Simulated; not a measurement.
Cost and result by functional for the adsorption energy of H on the 1x1 (0001) surface of epsilon TaN (cut with top plane 2 Ta), one in a 1x1 cell, started at the site 'hollow Ta', in the program (plane waves, PAW). Single points on the PBE structure, on one kind of machine; costs are rough ratios of the slab run's core time (references not counted) to the cheapest single point. r2SCAN's cost holds its higher cutoff (500 against 420 eV). Differences are taken against r2SCAN for comparison alone: no measured value is at hand, so the table doesn't rank accuracy.

Host crystal: epsilon TaN, a metal or without a clear band gap (PBE).

Set-up: 21 atoms, 8.7 Å thick at the start under the adsorbate (thin: gaps and levels are the slab's own); mesh 6x6x1; 0.1 eV smearing; dipole correction on; 8 atoms held, the rest relaxed; no symmetry held; no spin, no spin-orbit, no U, no dispersion correction. At the end it is bonded to 2 Ta. In PBE it is, or lies within 0.03 eV of, the lowest of the starts that converged. These notes are the PBE run's. Adsorption energies are against ½ H2(g). A negative adsorption energy means that the adsorbate is more stable on the surface than in its reference.

| functional | relative cost | adsorption energy (eV) | less r2SCAN (eV) |
|---|---|---|---|
| RPBE | 1 | -1.32 | 0.23 |
| r2SCAN | 2 | -1.55 | 0.00 |
| PBE (the relaxed run's value) | – | -1.44 | 0.10 |

The values span 0.23 eV, while the single points' costs differ by a factor of roughly 2. Differences are of unrounded values.

The program is a code for electronic structure.
